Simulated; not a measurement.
## MoTe2, pressure series

The reference is MoTe₂ (space group P6_3/mmc, No. 194; layered, stacked along the Cartesian z axis).

```cif
data_Mo2Te4
_chemical_formula_sum 'Te4 Mo2'
_space_group_name_H-M_alt 'P 1'
_space_group_IT_number 1
_cell_length_a 3.43402
_cell_length_b 3.43402
_cell_length_c 13.32941
_cell_angle_alpha 90.000
_cell_angle_beta 90.000
_cell_angle_gamma 120.000
loop_
_space_group_symop_operation_xyz
  'x, y, z'
loop_
_atom_site_label
_atom_site_type_symbol
_atom_site_fract_x
_atom_site_fract_y
_atom_site_fract_z
_atom_site_occupancy
Te1 Te 0.66667 0.33333 0.38621 1
Te2 Te 0.33333 0.66667 0.88621 1
Te3 Te 0.33333 0.66667 0.61379 1
Te4 Te 0.66667 0.33333 0.11379 1
Mo1 Mo 0.66667 0.33333 0.75000 1
Mo2 Mo 0.33333 0.66667 0.25000 1
```

Cell and atoms are relaxed at each pressure.

Level of theory: PBEsol-D3(BJ) (PAW, spin-orbit coupling left out).

| pressure (GPa) | volume per atom (Å³/atom) |
|---|---|
| -2 | 23.555 |
| -1 | 23.081 |
| 0 | 22.688 |
| 3 | 21.770 |
| 5 | ? |
| 7.5 | 20.726 |
| 10 | 20.262 |

Fit the third-order Birch–Murnaghan form P(V) = (3B₀/2)[(V₀/V)^(7/3) − (V₀/V)^(5/3)]·[1 + (3/4)(B₀′ − 4)((V₀/V)^(2/3) − 1)] (squares taken in P) to the rows shown and predict the withheld row.

Least squares on the printed values gives V₀ = 22.704 Å³/atom, B₀ = 62.1 GPa, B₀′ = 6.2; this predicts 21.258 Å³/atom, and the run gives 21.269 Å³/atom, 0.011 higher.

The mesh was chosen for an insulator and is coarse for the gapless case. Load acts through the strain it causes; cell and atoms are relaxed under it. No phonon test of stability was made. Competing high-pressure phases were not computed. The final runs are not spin-polarised.
